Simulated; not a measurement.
Ru interstitial started as a split pair with Ru in hcp Ru. Computed with PBE, PAW (plane waves to 420 eV).

Input:

Input:
```yaml
crystal:
  lattice:
    - [8.16420279, 0.0, 0.0]
    - [0.0, 9.42720936, 0.0]
    - [0.0, 0.0, 8.58608768]
  atoms:
    - { symbol: Ru, position: [0.0, 0.3333872, 0.375] }
    - { symbol: Ru, position: [0.1666666667, 0.0833872, 0.375] }
    - { symbol: Ru, position: [0.1666666667, 0.4166128, 0.125] }
    - { symbol: Ru, position: [0.0, 0.1666128, 0.625] }
    - { symbol: Ru, position: [0.0, 0.3333872, 0.875] }
    - { symbol: Ru, position: [0.1666666667, 0.0833872, 0.875] }
    - { symbol: Ru, position: [0.1666666667, 0.4166128, 0.625] }
    - { symbol: Ru, position: [0.0, 0.6666128, 0.125] }
    - { symbol: Ru, position: [0.0, 0.8333872, 0.375] }
    - { symbol: Ru, position: [0.1666666667, 0.5833872, 0.375] }
    - { symbol: Ru, position: [0.1666666667, 0.9166128, 0.125] }
    - { symbol: Ru, position: [0.0, 0.6666128, 0.625] }
    - { symbol: Ru, position: [0.0, 0.8333872, 0.875] }
    - { symbol: Ru, position: [0.1666666667, 0.5833872, 0.875] }
    - { symbol: Ru, position: [0.1666666667, 0.9166128, 0.625] }
    - { symbol: Ru, position: [0.3333333333, 0.1666128, 0.125] }
    - { symbol: Ru, position: [0.3333333333, 0.3333872, 0.375] }
    - { symbol: Ru, position: [0.5, 0.0833872, 0.375] }
    - { symbol: Ru, position: [0.5, 0.4166128, 0.125] }
    - { symbol: Ru, position: [0.3333333333, 0.1666128, 0.625] }
    - { symbol: Ru, position: [0.3333333333, 0.3333872, 0.875] }
    - { symbol: Ru, position: [0.5, 0.0833872, 0.875] }
    - { symbol: Ru, position: [0.5, 0.4166128, 0.625] }
    - { symbol: Ru, position: [0.3333333333, 0.6666128, 0.125] }
    - { symbol: Ru, position: [0.3333333333, 0.8333872, 0.375] }
    - { symbol: Ru, position: [0.5, 0.5833872, 0.375] }
    - { symbol: Ru, position: [0.5, 0.9166128, 0.125] }
    - { symbol: Ru, position: [0.3333333333, 0.6666128, 0.625] }
    - { symbol: Ru, position: [0.3333333333, 0.8333872, 0.875] }
    - { symbol: Ru, position: [0.5, 0.5833872, 0.875] }
    - { symbol: Ru, position: [0.5, 0.9166128, 0.625] }
    - { symbol: Ru, position: [0.6666666667, 0.1666128, 0.125] }
    - { symbol: Ru, position: [0.6666666667, 0.3333872, 0.375] }
    - { symbol: Ru, position: [0.8333333333, 0.0833872, 0.375] }
    - { symbol: Ru, position: [0.8333333333, 0.4166128, 0.125] }
    - { symbol: Ru, position: [0.6666666667, 0.1666128, 0.625] }
    - { symbol: Ru, position: [0.6666666667, 0.3333872, 0.875] }
    - { symbol: Ru, position: [0.8333333333, 0.0833872, 0.875] }
    - { symbol: Ru, position: [0.8333333333, 0.4166128, 0.625] }
    - { symbol: Ru, position: [0.6666666667, 0.6666128, 0.125] }
    - { symbol: Ru, position: [0.6666666667, 0.8333872, 0.375] }
    - { symbol: Ru, position: [0.8333333333, 0.5833872, 0.375] }
    - { symbol: Ru, position: [0.8333333333, 0.9166128, 0.125] }
    - { symbol: Ru, position: [0.6666666667, 0.6666128, 0.625] }
    - { symbol: Ru, position: [0.6666666667, 0.8333872, 0.875] }
    - { symbol: Ru, position: [0.8333333333, 0.5833872, 0.875] }
    - { symbol: Ru, position: [0.8333333333, 0.9166128, 0.625] }
    - { symbol: Ru, position: [0.0, 0.166667, -0.045043] }
    - { symbol: Ru, position: [0.0, 0.166667, 0.295043] }
  host:
    repeats: [3, 2, 2]
    atoms:
      - { symbol: Ru, position: [0.0, 0.3332256, 0.25] }
      - { symbol: Ru, position: [0.0, 0.6667744, 0.75] }
      - { symbol: Ru, position: [0.5, 0.1667744, 0.75] }
      - { symbol: Ru, position: [0.5, 0.8332256, 0.25] }
basis:
  ecutwfc: 420
  ecutrho_ratio: 4
  xc_grid: 2
kpoints:
  mp_grid: { grid: [4, 4, 4], shift: [0.5, 0.5, 0.5] }
hamiltonian:
  xc: pbe
  dispersion: none
  pseudopotentials: { kind: paw }
scf:
  n_extra_bands: 88
  occupations: { method: fermi_dirac, width: 0.05 }
relax:
  f_tol: 0.02
  max_steps: 90
checkpoint:
  write: qp0m0.run
  write_every: 1000
output:
  forces: true
```

Output (later SCF tables left out, long numbers rounded):

```
Relaxation: its limit of steps is 90 (relax.max_steps)
WARN dft: RAYON_NUM_THREADS=8 ignored (pool sized by the plan → 8); use --threads N
Pseudopotentials: kind: paw
Pseudopotential: Ru, paw, valence charge 16
Functional definition: PBE
Crystal: 49 atoms, lattice volume = 660.834 Å³
Basis set: ecut = 420 eV, 12969 PW (Γ), exchange–correlation on 120×128×120 points (8 copies of the dense FFT grid, shifted against one another)
Bands: 480, of which v1, the nominal top of the filled ones, is band 392 counted from 1 (391 counted from 0)
Symmetry: 4 space group operations
Space group: Pmm2 (ITA 25), of the structure as read, at distance tolerance 8.7e-5 Å
k-points: 8 of 64 (time reversal used)
Initial density: superposition of atomic densities (neutral atoms: chi_scale 0, normalization atom), corrected by the library's trained network
Initial wavefunctions: pseudopotential atomic-orbital guess
Eigensolver: davidson
Functional: x = pbe(κ = 0.804, μ = 0.219515), c = pbe(β = 0.066725)
SCF iter   1: F=—  HF=-288000.889525 eV  |F-HF|=—  |Δ(HF+E_count)|=         —  Δρ=3.20e-2  dr2=3.03e1  ethr=1.77e-3  ⟨swp⟩=5.5  Hψ=13783  notcnv=0  defer=215
all-band conjugate gradients solve this SCF's bands
preconditioner: auto → Kerker (q_TF=auto, 2.807 Å⁻¹)
SCF iter   2: F=—  HF=-288000.041131 eV  |F-HF|=—  |Δ(HF+E_count)|=   8.48e-1  Δρ=1.62e-2  dr2=1.04e1  ethr=1.77e-3  ⟨swp⟩=1.1  Hψ=4417  notcnv=0  defer=244
SCF iter   3: F=—  HF=-287999.519101 eV  |F-HF|=—  |Δ(HF+E_count)|=   5.22e-1  Δρ=2.84e-3  dr2=2.63e-1  ethr=1.33e-3  ⟨swp⟩=1.9  Hψ=4319  notcnv=0  defer=252
SCF iter   4: F=—  HF=-287999.487461 eV  |F-HF|=—  |Δ(HF+E_count)|=   3.16e-2  Δρ=1.26e-3  dr2=3.41e-2  ethr=3.35e-5  ⟨swp⟩=2.2  Hψ=5937  notcnv=0  defer=266
SCF iter   5: F=—  HF=-287999.484365 eV  |F-HF|=—  |Δ(HF+E_count)|=   3.10e-3  Δρ=2.97e-4  dr2=2.01e-3  ethr=4.34e-6  ⟨swp⟩=2.0  Hψ=5222  notcnv=0  defer=266
SCF iter   6: F=—  HF=-287999.483603 eV  |F-HF|=—  |Δ(HF+E_count)|=   7.62e-4  Δρ=1.07e-4  dr2=1.08e-4  ethr=2.57e-7  ⟨swp⟩=2.6  Hψ=5313  notcnv=0  defer=266
SCF iter   7: F=—  HF=-287999.483595 eV  |F-HF|=—  |Δ(HF+E_count)|=   8.32e-6  Δρ=3.11e-5  dr2=1.24e-5  ethr=1.38e-8  ⟨swp⟩=2.0  Hψ=5222  notcnv=0  defer=266
SCF iter   8: F=-287999.483593 eV  HF=-287999.483594 eV  |F-HF|=3.34e-7  |Δ(HF+E_count)|=   1.17e-6  Δρ=5.69e-6  dr2=4.23e-7  ethr=1.28e-9  ⟨swp⟩=4.0  Hψ=10187  notcnv=0
SCF 1 converged in 8 iterations: F = -287999.483593 eV  dr2 = 4.23e-7
relax step   1: F+E_penalty+E_count = -287999.48359320 eV  Δ(F+E_penalty+E_count) = +0.000e0 eV  max|allowed force component| = 4.842e1 eV/Å  Δτ_max = 0.0000 Å  (8 SCF iters, dr2 threshold 1.00e-5 eV, accepted)
relax step   2: F+E_penalty+E_count = -288036.57161800 eV  Δ(F+E_penalty+E_count) = -3.709e1 eV  max|allowed force component| = 1.816e1 eV/Å  Δτ_max = 0.1950 Å  (6 SCF iters, dr2 threshold 1.00e-4 eV, accepted)
relax step   3: F+E_penalty+E_count = -288045.63692596 eV  Δ(F+E_penalty+E_count) = -9.065e0 eV  max|allowed force component| = 2.886e0 eV/Å  Δτ_max = 0.1985 Å  (6 SCF iters, dr2 threshold 1.00e-4 eV, accepted)
relax step   4: F+E_penalty+E_count = -288046.73644271 eV  Δ(F+E_penalty+E_count) = -1.100e0 eV  max|allowed force component| = 6.667e-1 eV/Å  Δτ_max = 0.2000 Å  (6 SCF iters, dr2 threshold 1.00e-4 eV, accepted)
relax step   5: F+E_penalty+E_count = -288046.90972430 eV  Δ(F+E_penalty+E_count) = -1.733e-1 eV  max|allowed force component| = 2.859e-1 eV/Å  Δτ_max = 0.0775 Å  (6 SCF iters, dr2 threshold 2.78e-5 eV, accepted)
relax step   6: F+E_penalty+E_count = -288046.93544096 eV  Δ(F+E_penalty+E_count) = -2.572e-2 eV  max|allowed force component| = 8.580e-2 eV/Å  Δτ_max = 0.0278 Å  (6 SCF iters, dr2 threshold 5.11e-6 eV, accepted)
relax step   7: F+E_penalty+E_count = -288046.93686900 eV  Δ(F+E_penalty+E_count) = -1.428e-3 eV  max|allowed force component| = 2.913e-2 eV/Å  Δτ_max = 0.0075 Å  (6 SCF iters, dr2 threshold 6.63e-7 eV, accepted)
relax step   8: F+E_penalty+E_count = -288046.93696069 eV  Δ(F+E_penalty+E_count) = -9.169e-5 eV  max|allowed force component| = 4.571e-3 eV/Å  Δτ_max = 0.0018 Å  (6 SCF iters, accepted)
the relaxation is at rest under the 4 symmetry operations that the run kept from its start: a minimum is not shown …
SCF converged after 6 iterations
Free energy (F): -288046.936961 eV
Harris-Foulkes:  -288046.936961 eV  (|F-HF|=5.82e-11)
Internal energy: -288046.564390 eV  (E = F + TS)
E sigma→0 (E₀):  -288046.750675 eV
Entropy (-TS):   -0.372571 eV (-7.603 meV/atom)
Fermi energy:    23.778583 eV
--- Per-component energies (eV) ---
  E_band       = -2464.878657
  E_kinetic    = 25261.946192
  E_local      = -61908.896543  (includes V_loc(G=0)·N_el)
  E_nonlocal   = 16825.979528
  E_hartree    = 19989.563605
  E_xc         = -9357.626334
  E_vxc        = -11750.328907  (∫ρ·V_xc dr)
  E_paw        = -169584.033116  (= ΣΔE_a)
  E_vpaw       = -10872.697169  (= ΣTr[D̂ρ^β])
  E_aug_tail   = -0.008963  (compensation charges beyond the density's cutoff)
  E_ewald      = -109273.488760
  E_smearing   = -0.372571  (= −TS)
  E_closure    = -0.000000  (closes the sum)
  Σ components = -288046.936961   (vs F -288046.936961, Δ=0.00e0)
  [band-id]    e_kinetic+e_local+e_nonlocal+2·e_hartree+e_vxc+e_vpaw+e_augmentation_tail = -2464.878651   (vs E_band -2464.878657, Δ=6.38e-6)
--- Forces (eV/Å), atoms counted from 1 ---
  atom   1  Ru     0.00000000     0.00254779    -0.00190467
  atom   2  Ru     0.00328807     0.00173636     0.00036609
  atom   3  Ru     0.00038129    -0.00457117     0.00000000
  atom   4  Ru     0.00000000    -0.00352590     0.00000000
  atom   5  Ru     0.00000000     0.00254779     0.00190467
  atom   6  Ru     0.00328807     0.00173636    -0.00036609
  atom   7  Ru    -0.00221617     0.00399069     0.00000000
  atom   8  Ru     0.00000000     0.00136800     0.00000000
  atom   9  Ru     0.00000000     0.00102096    -0.00197629
  atom  10  Ru    -0.00142690    -0.00094341     0.00126598
  atom  11  Ru    -0.00171114     0.00079221     0.00000000
  atom  12  Ru     0.00000000    -0.00237664     0.00000000
  atom  13  Ru     0.00000000     0.00102096     0.00197629
  atom  14  Ru    -0.00142690    -0.00094341    -0.00126598
  atom  15  Ru    -0.00166322     0.00050214     0.00000000
  atom  16  Ru    -0.00061593     0.00129408     0.00000000
  atom  17  Ru    -0.00130109    -0.00001752    -0.00074753
  atom  18  Ru     0.00000000    -0.00124676    -0.00055926
  atom  19  Ru     0.00000000    -0.00053407     0.00000000
  atom  20  Ru     0.00367312    -0.00187944     0.00000000
  atom  21  Ru    -0.00130109    -0.00001752     0.00074753
  atom  22  Ru     0.00000000    -0.00124676     0.00055926
  atom  23  Ru     0.00000000    -0.00022642     0.00000000
  atom  24  Ru    -0.00041994     0.00020273     0.00000000
  atom  25  Ru    -0.00035268     0.00056464    -0.00081833
  atom  26  Ru     0.00000000     0.00012089    -0.00088031
  atom  27  Ru     0.00000000     0.00048963     0.00000000
  atom  28  Ru    -0.00007861    -0.00156168     0.00000000
  atom  29  Ru    -0.00035268     0.00056464     0.00081833
  atom  30  Ru     0.00000000     0.00012089     0.00088031
  atom  31  Ru     0.00000000    -0.00146901     0.00000000
  atom  32  Ru     0.00061593     0.00129408     0.00000000
  atom  33  Ru     0.00130109    -0.00001752    -0.00074753
  atom  34  Ru    -0.00328807     0.00173636     0.00036609
  atom  35  Ru    -0.00038129    -0.00457117     0.00000000
  atom  36  Ru    -0.00367312    -0.00187944     0.00000000
  atom  37  Ru     0.00130109    -0.00001752     0.00074753
  atom  38  Ru    -0.00328807     0.00173636    -0.00036609
  atom  39  Ru     0.00221617     0.00399069     0.00000000
  atom  40  Ru     0.00041994     0.00020273     0.00000000
  atom  41  Ru     0.00035268     0.00056464    -0.00081833
  atom  42  Ru     0.00142690    -0.00094341     0.00126598
  atom  43  Ru     0.00171114     0.00079221     0.00000000
  atom  44  Ru     0.00007861    -0.00156168     0.00000000
  atom  45  Ru     0.00035268     0.00056464     0.00081833
  atom  46  Ru     0.00142690    -0.00094341    -0.00126598
  atom  47  Ru     0.00166322     0.00050214     0.00000000
  atom  48  Ru     0.00000000    -0.00075745     0.00013503
  atom  49  Ru     0.00000000    -0.00075745    -0.00013503
  max |Σ_I F_I| component: 4.12e-6 eV/Å
--- Band table ---
  band table: none
--- Relaxed structure (8 steps of the walk, 8 accepted, 0 SCFs on fresh bases) ---
  F+E_penalty+E_count = -288046.93696069 eV   max|allowed force component| = 4.571e-3 eV/Å
  atoms:
    - { symbol: Ru, position: [2.6709e-19, 0.371223, 0.401562] }
    - { symbol: Ru, position: [0.196891, 0.063928, 0.399735] }
    - { symbol: Ru, position: [0.165335, 0.420122, 0.125000] }
    - { symbol: Ru, position: [2.6709e-19, 0.167600, 0.625000] }
    - { symbol: Ru, position: [2.6709e-19, 0.371223, 0.848438] }
    - { symbol: Ru, position: [0.196891, 0.063928, 0.850265] }
    - { symbol: Ru, position: [0.182787, 0.423469, 0.625000] }
    - { symbol: Ru, position: [2.6709e-19, 0.667447, 0.125000] }
    - { symbol: Ru, position: [2.6709e-19, 0.833663, 0.371854] }
    - { symbol: Ru, position: [0.172437, 0.589623, 0.373702] }
    - { symbol: Ru, position: [0.168832, 0.916529, 0.125000] }
    - { symbol: Ru, position: [2.6709e-19, 0.665857, 0.625000] }
    - { symbol: Ru, position: [2.6709e-19, 0.833663, 0.878146] }
    - { symbol: Ru, position: [0.172437, 0.589623, 0.876298] }
    - { symbol: Ru, position: [0.166563, 0.900754, 0.625000] }
    - { symbol: Ru, position: [0.331800, 0.163849, 0.125000] }
    - { symbol: Ru, position: [0.331864, 0.332113, 0.370684] }
    - { symbol: Ru, position: [0.5, 0.087101, 0.371846] }
    - { symbol: Ru, position: [0.5, 0.414402, 0.125000] }
    - { symbol: Ru, position: [0.341149, 0.174359, 0.625000] }
    - { symbol: Ru, position: [0.331864, 0.332113, 0.879316] }
    - { symbol: Ru, position: [0.5, 0.087101, 0.878154] }
    - { symbol: Ru, position: [0.5, 0.413254, 0.625000] }
    - { symbol: Ru, position: [0.333822, 0.665986, 0.125000] }
    - { symbol: Ru, position: [0.337805, 0.827906, 0.373001] }
    - { symbol: Ru, position: [0.5, 0.578543, 0.373798] }
    - { symbol: Ru, position: [0.5, 0.917199, 0.125000] }
    - { symbol: Ru, position: [0.338168, 0.666769, 0.625000] }
    - { symbol: Ru, position: [0.337805, 0.827906, 0.876999] }
    - { symbol: Ru, position: [0.5, 0.578543, 0.876202] }
    - { symbol: Ru, position: [0.5, 0.918436, 0.625000] }
    - { symbol: Ru, position: [0.668200, 0.163849, 0.125000] }
    - { symbol: Ru, position: [0.668136, 0.332113, 0.370684] }
    - { symbol: Ru, position: [0.803109, 0.063928, 0.399735] }
    - { symbol: Ru, position: [0.834665, 0.420122, 0.125000] }
    - { symbol: Ru, position: [0.658851, 0.174359, 0.625000] }
    - { symbol: Ru, position: [0.668136, 0.332113, 0.879316] }
    - { symbol: Ru, position: [0.803109, 0.063928, 0.850265] }
    - { symbol: Ru, position: [0.817213, 0.423469, 0.625000] }
    - { symbol: Ru, position: [0.666178, 0.665986, 0.125000] }
    - { symbol: Ru, position: [0.662195, 0.827906, 0.373001] }
    - { symbol: Ru, position: [0.827563, 0.589623, 0.373702] }
    - { symbol: Ru, position: [0.831168, 0.916529, 0.125000] }
    - { symbol: Ru, position: [0.661832, 0.666769, 0.625000] }
    - { symbol: Ru, position: [0.662195, 0.827906, 0.876999] }
    - { symbol: Ru, position: [0.827563, 0.589623, 0.876298] }
    - { symbol: Ru, position: [0.833437, 0.900754, 0.625000] }
    - { symbol: Ru, position: [2.6709e-19, 0.171756, -0.000977] }
    - { symbol: Ru, position: [2.6709e-19, 0.171756, 0.250977] }
```
